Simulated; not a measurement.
Start from ScAl₃ in the Cu3Au type structure (space group Pm-3m, No. 221; a = 4.1067 Å; relaxed with 0.1 eV smearing). Axes: x, y, z lie along the cube axes.

All numbers come from PBE, PAW, 420 eV (no SOC).

The change: tensor shear ε_xy = +2.00 % (engineering shear γ = 0.0400); the atoms relax in the strained cell.

Task: Predict the stress tensor and what it implies for the stiffness.

Result: Stress of the strained cell less that of the base (GPa, compression positive):
```
    0.3    -2.8     0.0
   -2.8     0.3     0.0
    0.0     0.0    -0.1
```

Then −Δσ/γ with γ = 2ε = 0.0400 gives secant stiffness values (nonlinear terms included at this strain): C66 ≈ 71 GPa.

As a check, the harmonic strain energy −½ V₀ Δσ:ε is 6.1 meV/atom; the computed energy rise is 6.1 meV/atom.

No phonon test of stability was made. All final runs are without spin polarisation.
